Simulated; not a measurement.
Structure of amorphous Ge$_{22}$O$_{40}$ (periodic cell):

```
CELL_PARAMETERS angstrom
     10.21140     0.07081     0.06344
      0.07081     9.99193     0.14357
      0.06344     0.14357    10.12385
ATOMIC_POSITIONS crystal
  Ge 0.48208 0.46497 0.95133
  Ge 0.21970 0.61361 0.40418
  Ge 0.32304 0.97281 0.65386
  Ge 0.02634 0.66882 0.66081
  Ge 0.57749 0.22664 0.32078
  Ge 0.84895 0.78572 0.22134
  Ge 0.75586 0.98256 0.43772
  Ge 0.80479 0.43459 0.58543
  Ge 0.35629 0.19765 0.85373
  Ge 0.65513 0.70497 0.98988
  Ge 0.83705 0.19265 0.81254
  Ge 0.40642 0.36279 0.57068
  Ge 0.01017 0.02906 0.27912
  Ge 0.77729 0.87426 0.73835
  Ge 0.36722 0.68071 0.11950
  Ge 0.10595 0.21005 0.63279
  Ge 0.11635 0.29382 0.93506
  Ge 0.83130 0.27204 0.12040
  Ge 0.56712 0.56710 0.41436
  Ge 0.94671 0.48529 0.31105
  Ge 0.31339 0.10868 0.38185
  Ge 0.28980 0.69023 0.82667
  O  0.40893 0.55975 0.81957
  O  0.78915 0.27972 0.95353
  O  0.38966 0.50339 0.09885
  O  0.85832 0.63926 0.32470
  O  0.80736 0.74565 0.05929
  O  0.92388 0.03245 0.43378
  O  0.16210 0.03270 0.65891
  O  0.86680 0.37928 0.42887
  O  0.77109 0.28427 0.67564
  O  0.42710 0.07199 0.75433
  O  0.23348 0.29801 0.76178
  O  0.35373 0.54130 0.49252
  O  0.11863 0.49426 0.32786
  O  0.28670 0.24797 0.48480
  O  0.49000 0.29596 0.90872
  O  0.00954 0.18335 0.81672
  O  0.93366 0.52051 0.66076
  O  0.93927 0.80899 0.72179
  O  0.10994 0.70880 0.50726
  O  0.66149 0.77624 0.82790
  O  0.66323 0.53553 0.56728
  O  0.92620 0.12622 0.15544
  O  0.72657 0.89053 0.29304
  O  0.17167 0.08010 0.28926
  O  0.26830 0.74950 0.99011
  O  0.67179 0.28340 0.18700
  O  0.65582 0.12647 0.44316
  O  0.24497 0.16394 0.98402
  O  0.64225 0.52876 0.97269
  O  0.77213 0.02983 0.81673
  O  0.52396 0.75931 0.09564
  O  0.92224 0.41669 0.15483
  O  0.13874 0.62081 0.78465
  O  0.52838 0.37229 0.40560
  O  0.37388 0.97357 0.48387
  O  0.00397 0.86392 0.21779
  O  0.34582 0.80440 0.70456
  O  0.71259 0.88265 0.57641
  O  0.29500 0.71517 0.27509
  O  0.43770 0.14550 0.26203
```

Methods: PBE, scalar-relativistic without spin-orbit coupling; r2SCAN, scalar-relativistic without spin-orbit coupling. Neutral PBE cell, which sets geometry, pressure and energy: sampling: a 2×2×2 Γ-centred mesh; Fermi-Dirac width 0.02 eV; no spin polarisation. The usual formal charges leave 8 electrons over, so the level spacing at the Fermi energy parts defect or band states and needn't be the band gap.

Preparation: random packing, a CHGNet melt and quench, and a DFT relaxation. O atoms were pushed apart during the dynamics, to hinder bonds among them. The hot cell started wider than the set density and was brought back towards it in steps. It is the lowest in DFT energy of 2 quenches. It is a model cell: composition and starting density were chosen by hand, and all elements were melted together. No dispersion term was used. A short ab initio anneal came between quench and relaxation. The quench was far faster than any real one, so the model tends to hold more defects than a real film. One small periodic cell is one sample of the glass; other quenches scatter about these values. Volume and shape were free in the relaxation.

Give the pressure, the energy against reference phases and the spacing of the highest filled and lowest empty levels.


| Property | Value |
|---|---|
| Pressure on a 2×2×2 Γ-centred mesh | -0.02 GPa |
| Largest force and stress component on that mesh (the relaxation ran on the zone centre alone) | 0.05 eV/Å and 0.0 GPa |
| Energy relative to quartz-type GeO2 + germanium (lowest mix at this level among the phases computed, not always the ambient ones) | 0.065 eV/atom |
| Level spacing at the Fermi energy on a 2×2×2 Γ-centred mesh (PBE) | 1.85 eV |
| Level spacing at the Fermi energy at the zone centre (PBE) | 1.88 eV |
| Level spacing at the Fermi energy at the zone centre (r2SCAN) | 2.34 eV |
| Distance between the nearest levels spread over more than a fifth of the atoms or a third of the atoms of their main element (six at least) (PBE, zone centre) | 2.08 eV |

At PBE and the zone centre, how localised are the states just below and above the Fermi level (participation number: the atoms over which a state spreads)?

The highest filled state is spread over 6.2 atoms' worth, largest on Ge16, with weights by element (charge in smoothed Voronoi cells) O 0.52, Ge 0.48. The lowest empty state is spread over 49.2 atoms' worth, largest on Ge2, with weights by element (charge in smoothed Voronoi cells) O 0.59, Ge 0.41.

At PBE the levels at the filled edge of the gap are localised (band-tail or defect states).

Bonds are counted up to Ge-Ge 2.81 Å, Ge-O 2.48 Å, O-O 1.58 Å. Two cations that share two anions don't count as bonded, nor two that share one unless they lie closer than Ge-Ge 2.57 Å.

A PBE run started with 1 μB on atoms that lack a bond or may hold spare charge lost its moments; other starts weren't tried.
